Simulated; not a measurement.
## What isotropic strain +0.13 % does to hypothetical fluorite HfSi2

Start from HfSi2 in the fluorite structure (space group Fm-3m, No. 225; a = 6.183 Å; a hypothetical phase, not in the database extracts checked).

Modification: an isotropic linear strain of +0.13 %; the atoms relax in the strained cell.

All numbers come from PBEsol (plane waves to 420 eV, PAW, no spin-orbit coupling). Γ-centred 13×13×13 mesh, Fermi–Dirac width 0.05 eV.

```json
[
 {"quantity": "volume per atom", "base": "19.70 Å³", "changed": "19.77 Å³", "shift": "+0.077 Å³"},
 {"quantity": "space group", "base": "Fm-3m (No. 225)", "changed": "Fm-3m (No. 225)", "shift": "–"},
 {"quantity": "shortest interatomic distance", "base": "2.677 Å", "changed": "2.681 Å", "shift": "+0.0035 Å"},
 {"quantity": "energy relative to the base (free energy F)", "base": "0 meV/atom", "changed": "+0.1 meV/atom", "shift": "+0.1 meV/atom"},
 {"quantity": "pressure", "base": "0.0 GPa", "changed": "-0.3 GPa", "shift": "-0.3 GPa"},
 {"quantity": "band gap", "base": "zero", "changed": "zero", "shift": "–"}
]
```

Final structure:

```xyz
3
Lattice="0.0000 3.0955 3.0955 3.0955 0.0000 3.0955 3.0955 3.0955 0.0000" Properties=species:S:1:pos:R:3 pbc="T T T"
Hf     0.0000     0.0000     0.0000
Si     1.5477     1.5477     1.5477
Si     4.6432     4.6432     4.6432
```

Whether these cells are dynamically stable was not tested. All final runs are without spin polarisation.

The program is an electronic-structure code.
